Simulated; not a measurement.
**Worked energetics: C(100)-2x1 with F and H on one dimer**

Periodic model of C(100)-2x1 with F and H on one dimer, 6 layers (cell 10.1 x 7.5 Å; k mesh 1x2x1). Method: PBE-D3(BJ) (plane waves to 420 eV, PAW). The slab states were run without spin polarisation. Static barriers from climbing-image NEB or a saddle search; ends from one prepared geometry each; cell and mesh not converged. The program's default check of the saddle order raised no doubt, which doesn't prove first order.

Elementary step: two adsorbed atoms pair up and leave as HF (intradimer). In the end state the HF molecule is still near the surface, its F atom 2.8 Å from the carbon it left, so the energies don't refer to free HF gas.

Total energies of the cell in eV (only differences have meaning):

```tsv
state	energy (eV)
start	-19059.394
top of the barrier	-19055.731
end	-19056.353
```

### Question
Work out the barrier, the reaction energy, the back barrier, the rate at 473 K and the temperature at which it reaches one per second, for an assumed prefactor of 1e13 per second.

### Answer
Barrier = -19055.731 - (-19059.394) = 3.66 eV. Reaction energy = -19056.353 - (-19059.394) = +3.04 eV. Back barrier = -19055.731 - (-19056.353) = 0.62 eV.
With an assumed prefactor of 1e13 per second, the rate at 473 K (kT = 0.0408 eV) is 1e13 x exp(-3.66 / 0.0408) = about 10^-26.0 per second, and it reaches one per second at T = 3.66 / (8.617e-5 x ln 1e13) = about 1420 K. A hydrogen atom moves in this step, so zero-point energy and tunnelling, left out here, usually make it faster, above all at low temperature.
